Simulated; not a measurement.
Band offsets of CdSe less MgSe at a (001) junction, both in the zinc blende type (MgSe and CdSe held in this type, which need not be the stable form) on the lattice of CdSe, plain interfaces, from a 6/6 superlattice relaxed at PBE. Every level ran on that geometry; hybrids on coarser meshes.

Values marked by level come from PBE (plane waves to 420 eV, PAW); r2SCAN (plane waves to 500 eV, PAW); HSE06 (plane waves to 420 eV, PAW). Geometries and values that name no level are of the first. No spin–orbit coupling; PBE gaps are too small against experiment. Its k-point mesh 6×6×1, Fermi–Dirac width 0.01 eV. HSE06 ran on meshes of its own (5×5×4, 5×5×3, 4×4×1); its edges and gaps are taken over the mesh and over extra points off it, mostly where PBE has its edges.

| level | valence offset (eV) | conduction offset (eV) | alignment |
|---|---|---|---|
| PBE | +0.53 | – | – |
| r2SCAN | +0.55 | -1.47 | type I |
| HSE06 | [?] | [?] | – |

What belongs in the gaps?


- HSE06, valence offset (eV): +0.57
- HSE06, conduction offset (eV): -1.28

Against the last row, PBE's valence offset differs by -0.04 eV (PBE less that row).
